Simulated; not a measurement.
Take BaLiF$_{3}$ in the cubic perovskite structure (space group Pm-3m, No. 221; a = 3.9585 Å; a cell from a computed database, its experimental status unchecked) as the base.

Levels (PAW): PBEsol (420 eV, without spin-orbit coupling); r2SCAN (500 eV, no spin-orbit coupling); HSE06 (420 eV, scalar-relativistic without spin-orbit coupling).

One geometry, relaxed with PBEsol, under each level:

```tsv
level	band gap	lowest conduction level above the VBM at special points	pressure
PBEsol	6.62 eV	Γ 6.62 eV; R 8.09 eV; X 8.12 eV; M 8.95 eV	0.00 GPa
r2SCAN	7.43 eV	Γ 7.43 eV; R 9.03 eV; X 8.89 eV; M 9.85 eV	1.46 GPa
HSE06	8.78 eV	Γ 8.78 eV; R 10.34 eV; X 10.29 eV	–
```

Single points use the geometry relaxed with PBEsol. Their cutoffs differ, which shifts pressures a little. No phonon test of stability was made. Many cubic perovskites are stable only at high temperature; tilts and polar distortions were not tested.
